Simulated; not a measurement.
Consider CdF2 in the fluorite structure (space group Fm-3m, No. 225).

```
CdF2
1.0
    0.00000     2.74075     2.74075
    2.74075     0.00000     2.74075
    2.74075     2.74075     0.00000
Cd F
1 2
Cartesian
  0.00000   0.00000   0.00000
  1.37037   1.37037   1.37037
  4.11112   4.11112   4.11112
```

Cartesian axes are those of the cell as printed.

Calculations: PBE (PAW; 420 eV plane waves; spin-orbit coupling left out).

Perturbation: uniaxial strain ε_zz = −3.00 %, all other strain components held at zero; the atoms relax in the strained cell.

Predict the stress tensor and what it implies for the stiffness.

Stress of the strained cell less that of the base (GPa, compression positive):
```
   1.95    0.00    0.00
   0.00    1.95    0.00
   0.00    0.00    5.26
```

Then −Δσ_ii/ε with ε = -0.0300 gives secant stiffness values (nonlinear terms included at this strain): C33 ≈ 175 GPa, C13 ≈ 65 GPa and C23 ≈ 65 GPa.

As a check, the harmonic strain energy −½ V₀ Δσ:ε is 6.8 meV/atom; the computed energy rise is 6.6 meV/atom.

No phonon test of stability was made.
